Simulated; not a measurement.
System: HgI2 (P4₂/nmc, No. 137, 24 atoms in the cell; start mp-568742). Method: r²SCAN-D4 (plane waves, PAW).

Settings: plane-wave cutoff 500 eV, 6×6×4 k mesh (along the axes of the cell as run), gaussian smearing 0.02 eV, scalar-relativistic PAW data made under PBE.

Cell (relaxed at this level):

```yaml
crystal:
  lattice:
    - [8.91309, 0.00000, 0.00000]
    - [0.00000, 8.91309, 0.00000]
    - [0.00000, 0.00000, 12.52156]
  atoms:
    - { symbol: Hg, position: [0.24960, 0.50000, 0.87547] }
    - { symbol: Hg, position: [0.00000, 0.74960, 0.37547] }
    - { symbol: Hg, position: [0.75040, 0.50000, 0.87547] }
    - { symbol: Hg, position: [0.00000, 0.25040, 0.37547] }
    - { symbol: Hg, position: [0.74960, 0.00000, 0.62453] }
    - { symbol: Hg, position: [0.50000, 0.75040, 0.12453] }
    - { symbol: Hg, position: [0.25040, 0.00000, 0.62453] }
    - { symbol: Hg, position: [0.50000, 0.24960, 0.12453] }
    - { symbol: I, position: [0.00000, 0.00000, 0.76303] }
    - { symbol: I, position: [0.50000, 0.50000, 0.26303] }
    - { symbol: I, position: [0.50000, 0.50000, 0.73697] }
    - { symbol: I, position: [0.00000, 0.00000, 0.23697] }
    - { symbol: I, position: [0.50000, 0.00000, 0.26471] }
    - { symbol: I, position: [0.50000, 0.00000, 0.76471] }
    - { symbol: I, position: [0.00000, 0.50000, 0.23529] }
    - { symbol: I, position: [0.00000, 0.50000, 0.73529] }
    - { symbol: I, position: [0.23618, 0.76382, 0.00000] }
    - { symbol: I, position: [0.73618, 0.73618, 0.50000] }
    - { symbol: I, position: [0.76382, 0.23618, 0.00000] }
    - { symbol: I, position: [0.26382, 0.26382, 0.50000] }
    - { symbol: I, position: [0.26382, 0.73618, 0.50000] }
    - { symbol: I, position: [0.76382, 0.76382, 0.00000] }
    - { symbol: I, position: [0.73618, 0.26382, 0.50000] }
    - { symbol: I, position: [0.23618, 0.23618, 0.00000] }
```

Q: Give the computed band gap.

A: 
- band gap: 1.67 eV (on the SCF k mesh)

Note: the relaxation could not lower the start's symmetry, so the cell can be a saddle point above a distorted one.

Spin–orbit coupling is not included; with these elements it can move the gap by several tenths of an eV or more.

Static lattice: no zero-point or thermal effects.

The result took roughly 50 core-minutes.

A start named mp-… is a Materials Project structure, which need not be a measured phase.

The program is a code for electronic structure.
